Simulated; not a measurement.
Effect of Ni on a Nb site, symmetric start on KNbO3

Start from a 20-atom supercell of KNbO₃ (space group P4mm, No. 99; a = 3.9695 Å, c = 4.0668 Å) at its relaxed geometry.

Now apply this change: a neutral Ni on a Nb site, symmetric start, atoms relaxed at fixed cell.

Method: plane-wave PAW DFT at the PBEsol level (unnamed code 420 eV), no spin-orbit coupling. Γ-centred 4×4×4 mesh, Fermi–Dirac width 0.01 eV.

```json
[
 {"quantity": "pressure", "base": "0.0 GPa", "changed": "-5.3 GPa", "shift": "-5.3 GPa"},
 {"quantity": "gap of the supercell", "base": "1.57 eV", "changed": "zero", "shift": "–"},
 {"quantity": "total moment of the cell", "base": "–", "changed": "1.0 μB", "shift": "–"},
 {"quantity": "energy gained by relaxation", "base": "–", "changed": "0.16 eV", "shift": "–"},
 {"quantity": "largest displacement of a host atom from its site in the perfect cell", "base": "–", "changed": "0.23 Å", "shift": "–"}
]
```

The cell is small, so the values are those of an ordered compound at a high defect concentration; dilute-limit values will differ. The mesh was chosen for an insulator and is coarse for the gapless case. The defect started on the symmetric site and kept its symmetry, so it may sit on a saddle. No Hubbard U is applied and the magnetic state is the run's own (K4Nb3NiO12 magnetic); small cells can't hold the antiferromagnetic order that many such compounds have, so gaps and moments can be off. The defect cell is spin-polarised and ends with 1.0 μB. This is not the structure that KNbO3 has at room temperature and ambient pressure.
